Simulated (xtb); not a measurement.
xtb 6.7.1, GFN1-xTB: Al(Cl)(Me)(NHtBu) ([CH3][Al]([Cl])[NH]C(C)(C)C), 21 atoms. The geometry is a generated start, not checked to be a minimum at this level.

```json
{
 "method": "GFN1-xTB",
 "--acc": "1 (default)",
 "--etemp (K)": "300 (default)",
 "detailed input (--input)": "none: ANC optimiser, Lindh (1995) Hessian, microcycle=20, maxdispl=1.0, hlow=0.01 (default)",
 "basis_functions": "70",
 "valence_electrons": "48"
}
```

```xyz
21

Al    -0.1879     1.7308     0.9430
Cl     1.4801     2.9066     0.8257
C     -1.4127     2.0385     2.4873
H     -2.2552     1.3452     2.5086
H     -1.8229     3.0501     2.4706
H     -0.8867     1.9423     3.4428
N     -0.5626     0.4799    -0.2791
C      0.2394    -0.6533    -0.7353
C      0.9193    -0.3276    -2.0717
C      1.2997    -0.9208     0.3290
C     -0.6580    -1.8853    -0.8983
H     -1.4292     0.5177    -0.8039
H      1.5452     0.5522    -1.9542
H      1.5319    -1.1633    -2.4031
H      0.1722    -0.1204    -2.8351
H      1.9489    -1.7444     0.0462
H      0.8153    -1.1569     1.2754
H      1.9035    -0.0237     0.4651
H     -0.0645    -2.7575    -1.1631
H     -1.1819    -2.0891     0.0330
H     -1.3939    -1.7208    -1.6827
```

The structure is relaxed from this start with --opt LEVEL for the levels crude, sloppy, loose, lax, normal, tight, vtight, extreme, once each. Up to the end of the extreme run atoms move by at most 0.97 Å along an axis.

Task: Choose the cheapest level whose final energy lies within 5 meV of that of extreme.

Result: normal: 44 cycles against 94, ending 2.9 meV above.

```
level    cycles  energy above the extreme run (meV)  gradient norm (eV/Å)
-------  ------  ----------------------------------  --------------------
crude         3                                  93                  0.22
sloppy        5                                  87                  0.19
loose        22                                  18                 0.058
lax          34                                 6.5                 0.028
normal       44                                 2.9                 0.012
tight        76                                0.35                0.0047
vtight       94                          under 0.01                0.0032
extreme      94                                   —                0.0032
```
